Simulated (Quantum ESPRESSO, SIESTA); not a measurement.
A SIESTA input for a self-consistent single point of Pt3Ti (P1, 4 atoms in the cell) (DFT, GGA PBE, numerical atomic orbitals DZP, PseudoDojo PBE standard norm-conserving potentials (rewritten from UPF to PSML)):

```
# files in the folder: Ti.psml Pt.psml (PseudoDojo PBE standard)
SystemName  Pt3Ti
SystemLabel pt3ti

NumberOfAtoms                4
NumberOfSpecies              2
%block ChemicalSpeciesLabel
  1 22 Ti
  2 78 Pt
%endblock ChemicalSpeciesLabel
LatticeConstant              1.0 Ang
%block LatticeVectors
     3.920000000    0.000000000    0.000000000
     0.000000000    3.920000000    0.000000000
     0.000000000    0.000000000    3.920000000
%endblock LatticeVectors
AtomicCoordinatesFormat      Ang
%block AtomicCoordinatesAndAtomicSpecies
    -0.039298000    0.063837200   -0.025989600  1
     0.037326240    1.933261680    2.004868320  2
     2.014084240   -0.018177040    1.922026960  2
     1.907883600    1.941074240    0.019094320  2
%endblock AtomicCoordinatesAndAtomicSpecies

XC.functional                GGA
XC.authors                   PBE
PAO.BasisSize                DZP
PAO.EnergyShift              0.01 Ry
MeshCutoff                   400 Ry
%block kgrid.MonkhorstPack
    6   0   0  0.0
    0   6   0  0.0
    0   0   6  0.0
%endblock kgrid.MonkhorstPack
OccupationFunction           FD
ElectronicTemperature        0.1 eV

MaxSCFIterations             150
SCF.Mixer.Method             Pulay
SCF.Mixer.Weight             0.25
SCF.Mixer.History            6
SCF.DM.Tolerance             1.0E-04
Diag.ParallelOverK           true
WriteForces                  true
```

Problem. Write the same calculation as an input for Quantum ESPRESSO.

Solution. One input that does it (others would too):

```fortran
&CONTROL
    calculation = 'scf'
    prefix = 'pt3ti'
    outdir = './out'
    pseudo_dir = './'
    tprnfor = .true.
    tstress = .true.
/
&SYSTEM
    ibrav = 0
    nat = 4
    ntyp = 2
    ecutwfc = 50
    ecutrho = 400
    occupations = 'smearing'
    smearing = 'fermi-dirac'
    degauss = 0.0073499
/
&ELECTRONS
    conv_thr = 1.0e-11
/
ATOMIC_SPECIES
Ti    47.8670  ti_pbe_v1.4.uspp.F.UPF
Pt   195.0840  pt_pbe_v1.4.uspp.F.UPF
ATOMIC_POSITIONS {alat}
Ti   -0.0100250000    0.0162850000   -0.0066300000
Pt    0.0095220000    0.4931790000    0.5114460000
Pt    0.5137970000   -0.0046370000    0.4903130000
Pt    0.4867050000    0.4951720000    0.0048710000
K_POINTS {automatic}
6 6 6  0 0 0
CELL_PARAMETERS {angstrom}
   3.9200000000     0.0000000000     0.0000000000
   0.0000000000     3.9200000000     0.0000000000
   0.0000000000     0.0000000000     3.9200000000
```

Basis settings and potentials, where a program has them, do not carry over. This input uses DFT, PBE, plane waves, SSSP 1.1.2 efficiency (PBE) pseudopotentials.

The starting cell has typed, rounded lattice constants, without a prior relaxation at this level. For this run, on top of that: atoms moved at random.
